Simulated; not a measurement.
# Report on BP (zinc blende): defects, surfaces and added species

All numbers come from an electronic-structure code, plane waves with PAW, the program's default PAW set, cutoff 420 eV, 500 eV for r2SCAN. The structures are at rest with PBE, within the held lattices; other levels are single points on them. Neutral cells; Fermi-Dirac smearing of at most 0.05 eV in the solids, energies taken to zero width. The lattices are those relaxed with PBE, so at other levels the solids can be strained, which adds to the spread. Larger cells are relaxed from a start prepared with the learned potential CHGNet, on a coarser mesh till forces fall under 0.03 eV/Å, which some starts already meet. A dispersion term (D3(BJ), or D4 for r2SCAN) was computed beside these levels and is taken off wherever the name lacks it. The PAW files were made for PBE and serve at the other functionals too. Space groups of crystals are read within 0.01 Å. No zero-point or thermal terms. The structures are the rest points that the relaxations reached, not proven lowest. No search over spin orders was made beyond those shown. Values are for these cell sizes. For some rows: mesh and cell size may move defect energies by 0.1 eV or more. For some rows: the value holds for the reservoirs listed; other chemical potentials shift it. For some rows a cell is symmetric and got no random move, so less symmetric positions weren't tried.

V_X is an empty X site, X_Y an X atom on a Y site, X_i an atom off the sites; brackets name the cell and the reservoirs that each value is measured against.

### Configurations in cells of BP (zinc blende) (eV)

Each row is the first configuration less the second in one cell.

```tsv
system	r2SCAN	PBEsol
BP:Mg_i (Mg_i amid 4 B and 6 P) less BP:Mg_i (Mg_i amid 4 P and 6 B)	-1.28	-1.21
BP:Be_i (Be_i amid 4 B and 6 P) less BP:Be_i (Be_i amid 4 P and 6 B)	-0.97	-0.97
BP:Ge_i (Ge_i amid 4 B and 6 P) less BP:Ge_P + P_i (P_i amid 2 B and 1 Ge and 2 P; 2.1 Å apart)	1.96	1.57
```

With r2SCAN the lowest row is BP:Mg_i (Mg_i amid 4 B and 6 P) less BP:Mg_i (Mg_i amid 4 P and 6 B) (-1.28) and the highest BP:Ge_i (Ge_i amid 4 B and 6 P) less BP:Ge_P + P_i (P_i amid 2 B and 1 Ge and 2 P; 2.1 Å apart) (1.96). PBEsol differs from r2SCAN by -0.11 on average (median 0.00, three rows), most for BP:Ge_i (Ge_i amid 4 B and 6 P) less BP:Ge_P + P_i (P_i amid 2 B and 1 Ge and 2 P; 2.1 Å apart) (-0.39), and keeps the order of all rows that lie clearly apart.

### Defect reactions in BP (zinc blende) (eV)

Each row is products less reactants, the perfect crystal making up the balance.

| system | r2SCAN | PBEsol |
|---|---|---|
| [Be_B] → [Be_B + H_i; H_i amid 1 Be and 1 P; 1.4 Å apart]; H2 (gas) | 0.85 | 0.69 |
| [S_P] → [H_i + S_P; H_i amid 1 S and 3 P; 1.9 Å apart]; H2 (gas) | 1.81 | 1.53 |
| [Se_P] → [H_i + Se_P; H_i amid 3 P and 1 Se and 3 B; 2.0 Å apart]; H2 (gas) | 1.84 | 1.57 |
| [Be_B] → [Be_i]; B (R-3m) | 4.23 | 3.61 |
| perfect crystal → [P_B] and [B_P] | 7.62 | 6.76 |

With r2SCAN the lowest row is [Be_B] → [Be_B + H_i; H_i amid 1 Be and 1 P; 1.4 Å apart]; H2 (gas) (0.85) and the highest perfect crystal → [P_B] and [B_P] (7.62). PBEsol differs from r2SCAN by -0.44 on average (median -0.28, five rows), most for perfect crystal → [P_B] and [B_P] (-0.86), and keeps the order of all rows that lie clearly apart.

### Uncharged defects in BP (zinc blende) (eV)

Each row is a formation energy against the perfect crystal and the reservoirs in brackets; V_X is an empty X site, X_Y an X atom on a Y site, X_i an atom off the sites.

```
system                                                            r2SCAN  PBEsol
----------------------------------------------------------------  ------  ------
B_P + P_B (64 sites; 1.9 Å apart)                                   2.57    2.39
H_i (64 sites; H_i amid 4 P and 6 B; H2 (gas)); parallel moments    2.95    2.52
```

With r2SCAN the lowest row is B_P + P_B (64 sites; 1.9 Å apart) (2.57) and the highest H_i (64 sites; H_i amid 4 P and 6 B; H2 (gas)); parallel moments (2.95). PBEsol differs from r2SCAN by -0.30 on average (median -0.30, two rows), most for H_i (64 sites; H_i amid 4 P and 6 B; H2 (gas)); parallel moments (-0.43).
